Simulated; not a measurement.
```
Be
1.0
   18.11816     0.00000     0.00000
    7.92670    11.76809     0.00000
    0.00000     0.00000     3.56141
Be
96
Direct
  0.00956   0.01537   0.00052
  0.96108   0.12700   0.50052
  0.00000   0.18216   0.00052
  0.95812   0.28539   0.50052
  0.13497   0.01401   0.00052
  0.08723   0.12466   0.50052
  0.12571   0.17870   0.00052
  0.08532   0.28024   0.50052
  0.25996   0.01431   0.00052
  0.21212   0.12393   0.50052
  0.24836   0.17867   0.00052
  0.20430   0.28628   0.50052
  0.11209   0.35513   0.00052
  0.99129   0.45682   0.50052
  0.00483   0.53225   0.00052
  0.99907   0.61921   0.50052
  0.38494   0.01387   0.00052
  0.33609   0.12313   0.50052
  0.37480   0.17563   0.00052
  0.32888   0.28332   0.50052
  0.23930   0.34166   0.00052
  0.20365   0.43964   0.50052
  0.12254   0.51228   0.00052
  0.12104   0.62034   0.50052
  0.02290   0.68688   0.00052
  0.98259   0.79350   0.50052
  0.02099   0.84847   0.00052
  0.97162   0.95965   0.50052
  0.50983   0.01357   0.00052
  0.46116   0.12391   0.50052
  0.50228   0.17677   0.00052
  0.45290   0.28293   0.50052
  0.36778   0.33768   0.00052
  0.32350   0.43609   0.50052
  0.23722   0.50286   0.00052
  0.24938   0.61840   0.50052
  0.15373   0.68735   0.00052
  0.10841   0.79163   0.50052
  0.14606   0.84787   0.00052
  0.09626   0.95941   0.50052
  0.63493   0.01484   0.00052
  0.58712   0.12413   0.50052
  0.62711   0.17871   0.00052
  0.57538   0.28260   0.50052
  0.49322   0.34669   0.00052
  0.43274   0.44372   0.50052
  0.34853   0.50684   0.00052
  0.37549   0.62375   0.50052
  0.28340   0.68910   0.00052
  0.23304   0.79279   0.50052
  0.27033   0.84975   0.00052
  0.22101   0.96001   0.50052
  0.76005   0.01635   0.00052
  0.71178   0.12616   0.50052
  0.74953   0.18305   0.00052
  0.69614   0.28952   0.50052
  0.61246   0.35793   0.00052
  0.54132   0.44702   0.50052
  0.46141   0.52039   0.00052
  0.49692   0.62235   0.50052
  0.40540   0.69540   0.00052
  0.35563   0.79676   0.50052
  0.39456   0.85160   0.00052
  0.34594   0.96077   0.50052
  0.88484   0.01655   0.00052
  0.83610   0.12743   0.50052
  0.87399   0.18421   0.00052
  0.82713   0.28771   0.50052
  0.73642   0.35523   0.00052
  0.64437   0.46352   0.50052
  0.66311   0.53583   0.00052
  0.61250   0.63397   0.50052
  0.52960   0.68971   0.00052
  0.47884   0.79662   0.50052
  0.51755   0.85327   0.00052
  0.46979   0.96243   0.50052
  0.86275   0.35680   0.00052
  0.75212   0.47198   0.50052
  0.77954   0.53965   0.00052
  0.73708   0.63798   0.50052
  0.65077   0.69281   0.00052
  0.60229   0.80052   0.50052
  0.64307   0.85300   0.00052
  0.59478   0.96308   0.50052
  0.99218   0.35242   0.00052
  0.86699   0.46899   0.50052
  0.89452   0.53382   0.00052
  0.87030   0.62974   0.50052
  0.77357   0.69402   0.00052
  0.73005   0.80014   0.50052
  0.76843   0.85351   0.00052
  0.72055   0.96290   0.50052
  0.89527   0.69537   0.00052
  0.85554   0.79931   0.50052
  0.89471   0.85173   0.00052
  0.84627   0.96208   0.50052
```

Relaxed with PBE.

### Question
Which line defects does this cell hold, and where do they run?

### Answer
Be (hcp), 1/3<11-20> edge dipole along [0001]: two lines along the third cell vector, Burgers vector (2.26, 0.00, 0.00) Å and its opposite, glide plane {10-10}, near (x, y) = (19, 4) Å and (9, 6) Å.
